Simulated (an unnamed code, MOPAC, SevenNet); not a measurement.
**TeO2 (P2₁2₁2₁, No. 19), volume per atom**

Reference value: 15.13 Å³/atom (measured, 296 K, copied from a table, unchecked, no zero-point or thermal correction; as tabulated in doi:10.1107/S2414314617017576).

| level (code) | value (Å³/atom) |
|---|---|
| PM7 semi-empirical Hartree-Fock (MOPAC) | 14.02 |
| SevenNet-0 | 16.92 |
| LDA (unnamed code) | [?] |
| PBE (unnamed code) | 17.05 |
| r²SCAN-D4 (unnamed code) | 15.36 |

Question: Complete the blanks.

Answer: 
- LDA (unnamed code), value (Å³/atom): 13.97

Differences against the reference: PM7 semi-empirical Hartree-Fock (MOPAC) -7.3 %, SevenNet-0 +11.8 %, LDA -7.7 %, PBE +12.7 %, r²SCAN-D4 +1.5 %.

The reference is not for a static lattice or low temperature, so close values are not ranked against it. Off by more than 7.5 %, or 10.5 % on the side where a correction would as a rule narrow the miss (bounds picked here): PBE (+12.7 %), SevenNet-0 (+11.8 %).

The measured value isn't corrected to a static lattice, so vibrations enter the comparison. A static lattice is as a rule a little smaller than the measured one.  PM7 semi-empirical Hartree-Fock (MOPAC): the method was fitted mainly to molecules. PM7 semi-empirical Hartree-Fock (MOPAC): the run uses a supercell at the zone centre in place of a k mesh. PBE: the cell is over a tenth larger than the published one: the level's own overestimate first of all, though another phase or state, or a fault of the published cell, is possible. Cutoffs differ between the levels. The unnamed code's density-functional and Hartree–Fock values are scalar-relativistic unless marked +SOC, with PAW data made under PBE.

Machine-learned potentials (SevenNet-0) are trained on DFT data: a solid inside that data is no test of them.

Differences are worked out from the printed values.
